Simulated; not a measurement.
```
CELL_PARAMETERS angstrom
      4.04662     0.00000     0.00000
     -2.02331     3.50447     0.00000
      0.00000     0.00000    29.81997
ATOMIC_POSITIONS crystal
  Al 0.00000 0.00000 0.00020
  As 0.00000 0.00000 0.08363
  Al 0.66667 0.33333 0.11135
  As 0.66667 0.33333 0.19451
  Al 0.33333 0.66667 0.22227
  As 0.33333 0.66667 0.30546
  Al 0.00000 0.00000 0.33323
  As 0.00000 0.00000 0.41642
  Al 0.66667 0.33333 0.44418
  As 0.66667 0.33333 0.52735
  Al 0.33333 0.66667 0.55531
  As 0.33333 0.66667 0.63873
  Al 0.66667 0.33333 0.66665
  As 0.66667 0.33333 0.75003
  Al 0.33333 0.66667 0.77797
  As 0.33333 0.66667 0.86138
  Al 0.66667 0.33333 0.88910
  As 0.66667 0.33333 0.97223
```

These are PBE (plane waves to 420 eV, PAW) values and carry that method's errors. No spin–orbit coupling; PBE gaps are too small against experiment. Its k-point mesh 9×9×2, Fermi–Dirac width 0.01 eV.

Q: Which polytype is this, and how does it compare with the cubic form?

A: AlAs 9H (hcccchhhc), stacking ACBACBCBC, hexagonality 44 %, space group P3m1 (a stacking that need not occur in nature); +2.3 meV/atom against 3C, layer spacing over a = 0.8188 (ideal 0.8165).
